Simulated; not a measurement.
**CsPbBr3: response to strain**

The reference is CsPbBr3 in the cubic perovskite structure (space group Pm-3m, No. 221; a = 5.770 Å). Axes: x, y, z lie along the cube axes.

Strains are applied to the cell and any free atomic positions relax; under biaxial strain the out-of-plane vector relaxes too.

Calculations: LDA, spin-orbit coupling left out.

Notes on the quantities. pressure: mean of the normal stresses, compression positive.

| variant | out-of-plane strain | pressure | band gap |
|---|---|---|---|
| base | – | 0.00 GPa | 1.17 eV |
| biaxial strain +0.60 %, plane normal [001], relaxed out of plane | -0.14 % | -0.26 GPa | … |
| biaxial strain +1.20 %, plane normal [001], relaxed out of plane | -0.27 % | … | 1.22 eV |
| biaxial strain +1.80 %, plane normal [001], relaxed out of plane | -0.40 % | -0.72 GPa | … |
| biaxial strain +2.40 %, plane normal [001], relaxed out of plane | -0.53 % | -0.92 GPa | … |
| biaxial strain +3.00 %, plane normal [001], relaxed out of plane | -0.65 % | -1.11 GPa | 1.29 eV |

### Question
Complete the table.

### Answer

- biaxial strain +0.60 %, plane normal [001], relaxed out of plane, band gap: 1.19 eV
- biaxial strain +1.20 %, plane normal [001], relaxed out of plane, pressure: -0.50 GPa
- biaxial strain +1.80 %, plane normal [001], relaxed out of plane, band gap: 1.24 eV
- biaxial strain +2.40 %, plane normal [001], relaxed out of plane, band gap: 1.27 eV

Spin-orbit coupling, missing from the scalar runs, can matter with Pb. Whether these cells are dynamically stable was not tested. Many cubic perovskites are stable only at high temperature; tilts and polar distortions were not tested. This is not the structure that CsPbBr3 has at room temperature and ambient pressure.
